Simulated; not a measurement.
End structure of the (311) surface of silicon in its 1x1 cell, relaxed from an ideal cut (the real face may reconstruct), outermost plane spacing 0.41 Å in the ideal cut (one of several cuts of this face), from a spin-polarised start:

```
CELL_PARAMETERS angstrom
      3.86787     0.00000     0.00000
     -1.93394     6.41414     0.00000
      0.00000     0.00000    28.00000
ATOMIC_POSITIONS crystal
  Si 0.71824 0.43113 0.27863
  Si 0.87223 0.74320 0.31843
  Si 0.45867 0.91640 0.34516
  Si 0.64472 0.28914 0.35750
  Si 0.18156 0.36298 0.40369
  Si 0.36302 0.72595 0.41933
  Si 0.90991 0.81968 0.46345
  Si 0.09156 0.18304 0.47781
  Si 0.63571 0.27151 0.52219
  Si 0.81737 0.63487 0.53655
  Si 0.36426 0.72860 0.58067
  Si 0.54572 0.09156 0.59631
  Si 0.08255 0.16541 0.64250
  Si 0.26861 0.53815 0.65484
  Si 0.85504 0.71135 0.68157
  Si 0.00903 0.02342 0.72137
```

Model: 16-atom slab, 12.0 Å thick at the start, 7x4x1 mesh, Fermi-Dirac 0.025 eV, dipole correction, all atoms relaxed; held to the part of the start's symmetry that mesh and held atoms allow; spin-polarised from one start with parallel moments (other orders not tried), no spin-orbit, no U. The slab shows no gap over 0.04 eV on its mesh. The starting moment vanished.

### Question
Estimate the surface energy (mean of both faces) that PBE returns for this input.

### Answer
1.65 J/m^2

### Question
Predict the work function of the top face from PBE.

### Answer
4.66 eV

### Question
Estimate the ionisation potential (bulk valence edge below the top vacuum level) that PBE returns for this input.

### Answer
4.99 eV
